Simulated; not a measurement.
Structures of equal composition on the (111)B surface of zinc-blende GaAs (As plane on top): 2x2 Ga adatom at H3; 2x2 Ga adatom at T1; 2x2 Ga adatom at T4. The slabs share one bottom face, and each structure is named by its start. These are constructed structures in small cells; real faces may alloy, dewet or reconstruct in larger ones, and not all known structures of the face are among them. Slabs of about 14 Å, Fermi-Dirac smearing of 0.025 eV. Bottom of the slabs: H caps. Relaxed from the named starts with such symmetry as they have, on meshes of like density; energies extrapolated to zero smearing; spin only where a row says so; no spin-orbit coupling, no U. Brackets mark spin-polarised runs, whose order is one that fits the cell. Where a second, spin-polarised start was run, the lower counts.

Level of theory: r2SCAN, at the PBE geometry (plane waves to 500 eV, PAW).

**Question.** Put the candidates in order of energy per 1x1 cell, lowest first, for r2SCAN, at the PBE geometry.

**Answer.** 2x2 Ga adatom at H3 (0.000 eV, a narrow gap of 0.11 eV by band count), 2x2 Ga adatom at T4 (0.010 eV, gap 0.32 eV on the mesh), 2x2 Ga adatom at T1 (0.379 eV, no gap on the mesh)
